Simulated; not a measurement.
Given:

```
CELL_PARAMETERS angstrom
      0.00000     2.13048     2.13048
      2.05071     0.00000     2.13048
      2.05071     2.13048     0.00000
ATOMIC_POSITIONS crystal
  Ga 0.50000 0.50000 0.50000
  N  0.00000 0.00000 0.00000
```

No spin polarisation.

Computed with Kohn–Sham DFT with the PBEsol functional, run with PAW and 420 eV plane waves, without spin-orbit coupling. k-mesh 13×13×13 (Γ-centred); smearing 0.05 eV (Fermi–Dirac).

Predict the electron mass, gap character and band gap.


- Electron mass: 0.41 mₑ along k, 0.19 mₑ across (at M, which is an X point of the unstrained cubic cell)
- Gap character: indirect, k = (0.154, 0, -0.231) in the run's primitive reciprocal basis → M (the first is the highest valence point on the k-mesh, one of several equivalent by symmetry; the true maximum may lie between mesh points)
- Band gap: 0.36 eV

Load acts through the strain it causes; cell and atoms are relaxed under it. Effective masses come from finite differences of ±0.01 Å⁻¹. Along k means along the line from Γ to the band edge. Stability under load was not tested beyond the relaxation. The cell was made from GaN in the rock salt structure (space group Fm-3m, No. 225; a model cell) by this change: uniaxial stress, 8 GPa compression along x. This is not the structure that GaN has at room temperature and ambient pressure.
